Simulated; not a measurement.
Base system: SnSe in the GeS type structure (space group Pnma, No. 62; a = 11.493 Å, b = 4.169 Å, c = 4.385 Å; layered, stacked along the Cartesian x axis). Axes: x, y, z lie along a, b, c of the conventional cell.

All numbers come from PBE-D3(BJ), PAW, 420 eV (scalar-relativistic without spin-orbit coupling).

Before the change:

The shortest interatomic distance comes out as 5.227 bohr.

It is then changed as follows: tensor shear ε_yz = +0.25 % (engineering shear γ = 0.0050), atoms relaxed at fixed cell.

Problem. How does this affect the stress?

Solution. The stress (xx, yy, zz, yz, xz, xy; compression positive) comes out as (0.00, 0.00, 0.00, -0.21, 0.00, 0.00) GPa.

Problem. Estimate the effect on the shortest interatomic distance.

Solution. The shortest interatomic distance is still 5.227 bohr.

Problem. Estimate the effect on the energy relative to the base.

Solution. The energy stays essentially unchanged.

The cells carry an imposed strain or load. Whether these cells are dynamically stable was not tested. The D3 term's C6 switches between coordination references near this geometry, which can add small steps to energies.
